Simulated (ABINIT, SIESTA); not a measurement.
An ABINIT input for a self-consistent single point of CoGa (P1, 2 atoms in the cell) (DFT, PBE, plane waves, norm-conserving pseudopotentials (PseudoDojo nc-sr-05 PBE standard)):

```
# CoGa, PseudoDojo nc-sr-05 PBE standard
pp_dirpath "./"
pseudos "Ga.upf, Co.upf"
acell 3*1.0 Angstrom
rprim
         2.8800000000    0.0000000000    0.0000000000
         0.0000000000    2.8800000000    0.0000000000
         0.0000000000    0.0000000000    2.8800000000
natom 2
ntypat 2
znucl 31 27
typat 1 2
xred
         0.4968180000    0.5323060000    0.4883190000
         0.0031820000    0.9676940000    0.0116810000
ecut 48
occopt 7
tsmear 0.00367493
nband 21
kptopt 1
ngkpt 9 9 9
nshiftk 1
shiftk 0 0 0
nstep 60
tolvrs 1.0e-10
prtwf 0
prtden 0
enunit 1
```

Q: Write the same calculation as an input for SIESTA.

A: This is the input that was run; spellings and numerical settings could be chosen otherwise.

```
# files in the folder: Ga.psml Co.psml (PseudoDojo PBE standard)
SystemName  CoGa
SystemLabel siesta

NumberOfAtoms                2
NumberOfSpecies              2
%block ChemicalSpeciesLabel
  1 31 Ga
  2 27 Co
%endblock ChemicalSpeciesLabel
LatticeConstant              2.880000 Ang
%block LatticeVectors
     1.000000000    0.000000000    0.000000000
     0.000000000    1.000000000    0.000000000
     0.000000000    0.000000000    1.000000000
%endblock LatticeVectors
AtomicCoordinatesFormat      ScaledCartesian
%block AtomicCoordinatesAndAtomicSpecies
     0.496818000    0.532306000    0.488319000  1
     0.003182000   -0.032306000    0.011681000  2
%endblock AtomicCoordinatesAndAtomicSpecies

XC.functional                GGA
XC.authors                   PBE
PAO.BasisSize                DZP
PAO.EnergyShift              0.005 Ry
MeshCutoff                   350 Ry
%block kgrid.MonkhorstPack
    9   0   0  0.0
    0   9   0  0.0
    0   0   9  0.0
%endblock kgrid.MonkhorstPack
OccupationFunction           MP
OccupationMPOrder            0
ElectronicTemperature        1160.45 K

MaxSCFIterations             150
SCF.Mixer.Method             Pulay
SCF.Mixer.Weight             0.1
SCF.Mixer.History            8
SCF.DM.Tolerance             1.0E-04
Diag.ParallelOverK           true
WriteForces                  true
Charge.Mulliken              end
```

Basis, cutoffs, solver keys and any potentials are the target program's own. This input uses DFT, GGA PBE, numerical atomic orbitals DZP, PseudoDojo PBE standard norm-conserving potentials (rewritten from UPF to PSML).

The starting cell has typed, rounded lattice constants, without a prior relaxation at this level. Its atoms were displaced at random from the sites of space group no. 221.
